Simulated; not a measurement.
Carrier properties of ZnS under load (space group I-4m2)

Input:

```
CELL_PARAMETERS angstrom
      0.00000     2.62438     2.74243
      2.62438     0.00000     2.74243
      2.62438     2.62438     0.00000
ATOMIC_POSITIONS crystal
  Zn 0.00000 0.00000 0.00000
  S  0.25000 0.25000 0.25000
```

Calculation: PBE with spin-orbit coupling, rigid bands (plane waves, PAW). Condition of this run: biaxial stress in (001) of 2 GPa (compression positive) (the target of the relaxation). Geometry: cell and atoms relaxed with PBEsol, then loaded as said.

The band gap is 2.22 eV and the electron conductivity mass (300 K, dilute) is 0.192 mₑ. The hole conductivity mass (300 K, dilute) is 0.64 (x), 0.64 (y), 0.79 (z) mₑ. The effective density of states N_c (300 K) is 2.1e18 cm⁻³. The effective density of states N_v (300 K) comes out as 2.5e19 cm⁻³ and the density-of-states mass, electrons is 0.188 mₑ. The density-of-states mass, holes comes out as 1.00 mₑ and the Seebeck coefficient, n-type 1e19 cm⁻³, 300 K comes out as -110 μV/K. The Seebeck coefficient, p-type 1e19 cm⁻³, 300 K is 339 μV/K.

Rigid bands; masses and Seebeck coefficients take one relaxation time τ for all states and one kind of carrier; polarons and phonon drag are left out. Geometry: cell and atoms relaxed with PBEsol.
